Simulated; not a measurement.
Defect calculation: C interstitial in diamond

Calculation: PBE, PAW (plane waves to 420 eV). A supercell of 216 sites (3×3×3 repeats of a cell of 8 atoms) was used; the energies come from a 2×2×2 shifted sampling of its zone. Site at the start: void with 4C nearest. Charged cells carry a point-charge image correction with potential alignment at far atoms. Dielectric constants: PBE linear response of the host. Host gap at this level: 4.13 eV. A cell of this size leaves errors of a few tenths of an eV. PBE underestimates the host's gap, which shifts levels and can delocalise carriers. Spin–orbit coupling is left out. Each state is the lowest found from its start.

Formation energies E_f are given with the Fermi level at the valence-band maximum. Chemical conditions: host crystal and elements as references (Δμ(C) = 0.14 eV; only phases computed here count, gases as isolated molecules at 0 K). Reference phases: C: graphite.

The name describes the start; the neighbours show where the atoms ended.

Charges with a result: +2, +1, 0, −1. Others weren't obtained, and one of them could lie lower, also by skipping a charge.

```
charge                 moment (μB)  point group  largest move off a lattice site (Å)  neighbours of the last C atom of the defect at the end (Å)  image correction with alignment (eV)  E_f, host crystal and elements as references (eV)  above the lowest spin state (eV)
------  --------------------------  -----------  -----------------------------------  ----------------------------------------------------------  ------------------------------------  -------------------------------------------------  --------------------------------
+2†                            0.0            –                                 0.65                                      C 1.29, C 1.41, C 1.41                                  1.30                                                  –                              0.00
+2†             not spin-polarised            –                                 0.65                                      C 1.29, C 1.41, C 1.41                                  1.30                                                  –                              0.00
+1                             1.0           D2                                 0.64                                      C 1.29, C 1.42, C 1.42                                  0.37                                              10.41                              0.00
0       0 in all, 0.25 on one atom          D2d                                 0.65                                      C 1.30, C 1.42, C 1.42                                  0.00                                              11.17                              0.00
0               not spin-polarised           D2                                 0.64                                      C 1.28, C 1.41, C 1.41                                  0.00                                              11.48                              0.31
−1                             1.0           D2                                 0.65                                      C 1.30, C 1.41, C 1.41                                  0.23                                              14.45                              0.00
```

† Not settled in this cell, so no level is given: charge +2: level within 0.1 eV of a band edge or past it.

Point groups are those of the whole cell at tolerances of 0.03 and 0.1 Å ("near" where only the looser one holds); none is given for unsettled states.

Starting moments that weren't kept: charge +2 began with 2 μB and ended with 0.0; charge 0 began with 2 μB and ended with 0.0.

Transition levels above the valence-band maximum: ε(+1/0) = 0.76 eV; ε(0/−1) = 3.29 eV. On the lower envelope of the bound states, inside the gap: (+1/0) at 0.76 eV; (0/−1) at 3.29 eV.
